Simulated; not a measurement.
## A computed series for InAs: alloy series

The reference is InAs in the zinc blende structure (space group F-43m, No. 216; a = 6.0869 Å).

The other end (x = 1) is ScAs in the zinc blende structure (space group F-43m, No. 216; a hypothetical phase, not in the database extracts checked): 27.54 Å³/atom, gap 1.49 eV; this end may not be an ambient phase.

Sc replaces a fraction x of In; each row is one arrangement (x, atoms in the cell, starting space group or random), fully relaxed.

Computed with DFT with PBEsol, PAW potentials and a 420 eV plane-wave cutoff, scalar-relativistic without spin-orbit coupling.

Candidates:
(a) x(Sc) = 0.5, 128 atoms, random
(b) x(Sc) = 0.875, 128 atoms, random
(c) x(Sc) = 0.375, 128 atoms, random

Base values:

| Quantity | Result |
|---|---|
| Gap of the supercell | zero |

Notes on the quantities. gap of the supercell: an upper bound.

### Question
Order them by gap of the supercell, lowest first.

### Answer
(c) x(Sc) = 0.375, 128 atoms, random (1.04 eV), (a) x(Sc) = 0.5, 128 atoms, random (1.10 eV), (b) x(Sc) = 0.875, 128 atoms, random (1.41 eV)

The large cells' gaps come from a few k-points of a folded zone and are upper bounds. Each composition is one random arrangement in one supercell; another draw would differ somewhat. All final runs are without spin polarisation. A zero or small gap of InAs can be the functional's error rather than a property of the material.
